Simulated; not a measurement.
A structure of tetragonal HfO2 (1 0 1) on germanium (1 1 1) (film strained to the substrate, started from cuts of the bulks and a machine-learned relaxation; slabs Ge24 and Hf16O28, which can lie off the formulas) off equilibrium:

```yaml
crystal:
  lattice:
    - [7.05274, -0.00121, 0.18224]
    - [3.52581, 6.10842, 0.18529]
    - [2.39694, -1.66280, 26.26306]
  atoms:
    - { symbol: Ge, position: [0.54705, 0.78599, 0.08270] }
    - { symbol: Ge, position: [0.20831, 0.44366, 0.08004] }
    - { symbol: Ge, position: [0.86005, 0.12335, 0.08182] }
    - { symbol: Ge, position: [0.21876, 0.09430, 0.04936] }
    - { symbol: Ge, position: [0.90174, 0.77344, 0.04350] }
    - { symbol: Ge, position: [0.55731, 0.46356, 0.04437] }
    - { symbol: Ge, position: [0.81068, 0.47954, 0.20756] }
    - { symbol: Ge, position: [0.47388, 0.14544, 0.20767] }
    - { symbol: Ge, position: [0.13896, 0.82051, 0.20702] }
    - { symbol: Ge, position: [0.49698, 0.80398, 0.17713] }
    - { symbol: Ge, position: [0.16071, 0.47871, 0.17606] }
    - { symbol: Ge, position: [0.81843, 0.14368, 0.17629] }
    - { symbol: Ge, position: [0.06779, 0.17776, 0.33560] }
    - { symbol: Ge, position: [0.73566, 0.83904, 0.33526] }
    - { symbol: Ge, position: [0.39483, 0.50596, 0.33263] }
    - { symbol: Ge, position: [0.75204, 0.49831, 0.30328] }
    - { symbol: Ge, position: [0.41810, 0.16544, 0.30227] }
    - { symbol: Ge, position: [0.08407, 0.83917, 0.30265] }
    - { symbol: Ge, position: [0.30346, 0.83734, 0.46363] }
    - { symbol: Ge, position: [0.94856, 0.52410, 0.47827] }
    - { symbol: Ge, position: [0.64399, 0.19421, 0.44501] }
    - { symbol: Ge, position: [0.00560, 0.18222, 0.43107] }
    - { symbol: Ge, position: [0.65513, 0.83650, 0.43271] }
    - { symbol: Ge, position: [0.29884, 0.51620, 0.42861] }
    - { symbol: Hf, position: [0.52450, 0.25257, 0.57847] }
    - { symbol: Hf, position: [0.02363, 0.24215, 0.57569] }
    - { symbol: Hf, position: [0.50940, 0.78111, 0.55728] }
    - { symbol: Hf, position: [0.02210, 0.77501, 0.55882] }
    - { symbol: O, position: [0.34615, 0.13065, 0.55258] }
    - { symbol: O, position: [0.84678, 0.11798, 0.55020] }
    - { symbol: O, position: [0.70273, 0.88231, 0.58840] }
    - { symbol: O, position: [0.19911, 0.88779, 0.59056] }
    - { symbol: Hf, position: [0.59653, 0.98647, 0.70197] }
    - { symbol: Hf, position: [0.09068, 0.01197, 0.70606] }
    - { symbol: Hf, position: [0.60074, 0.50538, 0.68282] }
    - { symbol: Hf, position: [0.10314, 0.52266, 0.68542] }
    - { symbol: O, position: [0.41723, 0.86789, 0.67444] }
    - { symbol: O, position: [0.92531, 0.87743, 0.67793] }
    - { symbol: O, position: [0.14985, 0.50423, 0.60529] }
    - { symbol: O, position: [0.62345, 0.49952, 0.60127] }
    - { symbol: O, position: [0.77860, 0.63363, 0.70620] }
    - { symbol: O, position: [0.27916, 0.63511, 0.71755] }
    - { symbol: O, position: [0.49798, 0.26499, 0.65629] }
    - { symbol: O, position: [0.97360, 0.25952, 0.65169] }
    - { symbol: Hf, position: [0.68083, 0.75968, 0.83293] }
    - { symbol: Hf, position: [0.18318, 0.72319, 0.82529] }
    - { symbol: Hf, position: [0.69266, 0.27301, 0.81895] }
    - { symbol: Hf, position: [0.19665, 0.23886, 0.80769] }
    - { symbol: O, position: [0.51607, 0.62201, 0.80766] }
    - { symbol: O, position: [0.99831, 0.61651, 0.79493] }
    - { symbol: O, position: [0.20901, 0.24362, 0.72859] }
    - { symbol: O, position: [0.73232, 0.25974, 0.73841] }
    - { symbol: O, position: [0.88450, 0.38526, 0.84960] }
    - { symbol: O, position: [0.36525, 0.37654, 0.82830] }
    - { symbol: O, position: [0.55625, 0.99182, 0.77784] }
    - { symbol: O, position: [0.07975, 0.01490, 0.78511] }
    - { symbol: Hf, position: [0.78371, 0.44373, 0.94032] }
    - { symbol: Hf, position: [0.30578, 0.47575, 0.95608] }
    - { symbol: Hf, position: [0.82281, 0.93244, 0.93828] }
    - { symbol: Hf, position: [0.29866, 0.01866, 0.94074] }
    - { symbol: O, position: [0.56421, 0.41220, 0.90463] }
    - { symbol: O, position: [0.10499, 0.36441, 0.93893] }
    - { symbol: O, position: [0.32354, 0.00146, 0.86245] }
    - { symbol: O, position: [0.80003, 0.97875, 0.85729] }
    - { symbol: O, position: [0.96450, 0.11161, 0.94408] }
    - { symbol: O, position: [0.49662, 0.13700, 0.95915] }
    - { symbol: O, position: [0.66140, 0.75822, 0.91471] }
    - { symbol: O, position: [0.14006, 0.70553, 0.90243] }
```

Calculation: PBE (plane waves to 420 eV, PAW). Scalar-relativistic, without spin–orbit coupling; the runs are not spin-polarised. Its k-point mesh 4×4×1, Fermi–Dirac width 0.05 eV.

What forces act on the atoms (eV/Å, in the order given), and what is the pressure?


```json
[
 {"atom": "Ge1", "Fx": "-0.131", "Fy": "0.190", "Fz": "-0.132"},
 {"atom": "Ge2", "Fx": "0.001", "Fy": "-0.124", "Fz": "-0.417"},
 {"atom": "Ge3", "Fx": "0.114", "Fy": "0.017", "Fz": "-0.203"},
 {"atom": "Ge4", "Fx": "0.017", "Fy": "-0.090", "Fz": "-0.117"},
 {"atom": "Ge5", "Fx": "-0.042", "Fy": "0.096", "Fz": "-0.357"},
 {"atom": "Ge6", "Fx": "-0.106", "Fy": "-0.204", "Fz": "-0.463"},
 {"atom": "Ge7", "Fx": "0.016", "Fy": "-0.077", "Fz": "0.090"},
 {"atom": "Ge8", "Fx": "-0.007", "Fy": "0.000", "Fz": "0.041"},
 {"atom": "Ge9", "Fx": "0.012", "Fy": "0.056", "Fz": "0.036"},
 {"atom": "Ge10", "Fx": "-0.087", "Fy": "0.046", "Fz": "-0.061"},
 {"atom": "Ge11", "Fx": "-0.096", "Fy": "-0.072", "Fz": "0.038"},
 {"atom": "Ge12", "Fx": "0.011", "Fy": "-0.013", "Fz": "-0.066"},
 {"atom": "Ge13", "Fx": "-0.027", "Fy": "-0.071", "Fz": "-0.013"},
 {"atom": "Ge14", "Fx": "-0.078", "Fy": "-0.064", "Fz": "-0.056"},
 {"atom": "Ge15", "Fx": "-0.080", "Fy": "0.051", "Fz": "0.129"},
 {"atom": "Ge16", "Fx": "-0.058", "Fy": "0.039", "Fz": "0.033"},
 {"atom": "Ge17", "Fx": "-0.013", "Fy": "0.000", "Fz": "0.072"},
 {"atom": "Ge18", "Fx": "-0.045", "Fy": "-0.035", "Fz": "0.022"},
 {"atom": "Ge19", "Fx": "-0.109", "Fy": "-0.250", "Fz": "0.466"},
 {"atom": "Ge20", "Fx": "0.204", "Fy": "0.114", "Fz": "0.148"},
 {"atom": "Ge21", "Fx": "-0.137", "Fy": "0.114", "Fz": "0.758"},
 {"atom": "Ge22", "Fx": "-0.113", "Fy": "-0.005", "Fz": "-0.040"},
 {"atom": "Ge23", "Fx": "0.121", "Fy": "0.145", "Fz": "-0.026"},
 {"atom": "Ge24", "Fx": "0.189", "Fy": "0.094", "Fz": "-0.290"},
 {"atom": "Hf25", "Fx": "0.005", "Fy": "0.111", "Fz": "-0.481"},
 {"atom": "Hf26", "Fx": "0.038", "Fy": "0.233", "Fz": "0.004"},
 {"atom": "Hf27", "Fx": "-0.108", "Fy": "-0.170", "Fz": "-0.326"},
 {"atom": "Hf28", "Fx": "0.214", "Fy": "-0.259", "Fz": "-0.445"},
 {"atom": "O29", "Fx": "-0.281", "Fy": "-0.159", "Fz": "-0.140"},
 {"atom": "O30", "Fx": "0.401", "Fy": "0.007", "Fz": "-0.085"},
 {"atom": "O31", "Fx": "0.000", "Fy": "-0.208", "Fz": "-0.125"},
 {"atom": "O32", "Fx": "-0.029", "Fy": "-0.010", "Fz": "0.080"},
 {"atom": "Hf33", "Fx": "0.114", "Fy": "-0.006", "Fz": "-0.192"},
 {"atom": "Hf34", "Fx": "-0.082", "Fy": "-0.063", "Fz": "-0.103"},
 {"atom": "Hf35", "Fx": "0.053", "Fy": "-0.186", "Fz": "-0.057"},
 {"atom": "Hf36", "Fx": "-0.042", "Fy": "-0.083", "Fz": "-0.336"},
 {"atom": "O37", "Fx": "0.065", "Fy": "-0.014", "Fz": "-0.048"},
 {"atom": "O38", "Fx": "-0.116", "Fy": "-0.003", "Fz": "0.091"},
 {"atom": "O39", "Fx": "-0.092", "Fy": "0.199", "Fz": "0.084"},
 {"atom": "O40", "Fx": "0.366", "Fy": "0.335", "Fz": "0.021"},
 {"atom": "O41", "Fx": "0.065", "Fy": "0.034", "Fz": "0.142"},
 {"atom": "O42", "Fx": "0.148", "Fy": "0.115", "Fz": "0.034"},
 {"atom": "O43", "Fx": "-0.066", "Fy": "0.002", "Fz": "0.580"},
 {"atom": "O44", "Fx": "0.011", "Fy": "0.134", "Fz": "0.369"},
 {"atom": "Hf45", "Fx": "-0.088", "Fy": "-0.076", "Fz": "-0.016"},
 {"atom": "Hf46", "Fx": "0.061", "Fy": "0.028", "Fz": "0.202"},
 {"atom": "Hf47", "Fx": "0.121", "Fy": "0.122", "Fz": "-0.055"},
 {"atom": "Hf48", "Fx": "0.060", "Fy": "0.156", "Fz": "0.032"},
 {"atom": "O49", "Fx": "-0.058", "Fy": "-0.110", "Fz": "-0.116"},
 {"atom": "O50", "Fx": "-0.037", "Fy": "-0.022", "Fz": "-0.022"},
 {"atom": "O51", "Fx": "0.110", "Fy": "0.027", "Fz": "-0.064"},
 {"atom": "O52", "Fx": "-0.053", "Fy": "0.027", "Fz": "-0.202"},
 {"atom": "O53", "Fx": "-0.002", "Fy": "0.003", "Fz": "-0.111"},
 {"atom": "O54", "Fx": "-0.049", "Fy": "-0.114", "Fz": "0.008"},
 {"atom": "O55", "Fx": "0.044", "Fy": "0.059", "Fz": "0.066"},
 {"atom": "O56", "Fx": "-0.125", "Fy": "-0.117", "Fz": "0.065"},
 {"atom": "Hf57", "Fx": "-0.247", "Fy": "0.145", "Fz": "0.481"},
 {"atom": "Hf58", "Fx": "0.050", "Fy": "0.457", "Fz": "0.710"},
 {"atom": "Hf59", "Fx": "0.206", "Fy": "0.020", "Fz": "0.246"},
 {"atom": "Hf60", "Fx": "0.101", "Fy": "-0.017", "Fz": "0.540"},
 {"atom": "O61", "Fx": "-0.050", "Fy": "-0.145", "Fz": "0.071"},
 {"atom": "O62", "Fx": "0.335", "Fy": "0.102", "Fz": "-0.108"},
 {"atom": "O63", "Fx": "-0.016", "Fy": "-0.114", "Fz": "-0.118"},
 {"atom": "O64", "Fx": "0.139", "Fy": "0.111", "Fz": "-0.094"},
 {"atom": "O65", "Fx": "-0.429", "Fy": "-0.291", "Fz": "0.024"},
 {"atom": "O66", "Fx": "-0.027", "Fy": "-0.158", "Fz": "0.033"},
 {"atom": "O67", "Fx": "-0.183", "Fy": "-0.052", "Fz": "-0.143"},
 {"atom": "O68", "Fx": "-0.080", "Fy": "-0.007", "Fz": "-0.088"}
]
```

Pressure: 0.58 GPa.
